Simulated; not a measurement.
# Pressure series in ZnCu2SnS4

Base system: ZnCu$_{2}$SnS$_{4}$ (space group I-4, No. 82; a = 5.4683 Å, c = 10.9350 Å).

Cell and atoms are relaxed at each pressure.

Level of theory: PBE (PAW, no spin-orbit coupling).

| change | band gap | lattice parameter a |
|---|---|---|
| base | zero | 10.334 bohr |
| pressure 2.1 GPa | 0.13 eV | 10.234 bohr |
| pressure 4.5 GPa | 0.20 eV | 10.135 bohr |
| pressure 9 GPa | 0.34 eV | 9.981 bohr |
| pressure 15 GPa | 0.49 eV | 9.815 bohr |
| pressure 22.5 GPa | … | … |

Problem. What belongs in the blanks?

Solution. 
- pressure 22.5 GPa, band gap: 0.64 eV
- pressure 22.5 GPa, lattice parameter a: 9.649 bohr

Load acts through the strain it causes; cell and atoms are relaxed under it. Whether these cells are dynamically stable was not tested. No other phases were tried under pressure. The final runs are not spin-polarised. Gaps under 0.05 eV, about the width of the smearing, are given as zero. A zero or small gap of ZnCu2SnS4 can be the functional's error rather than a property of the material.
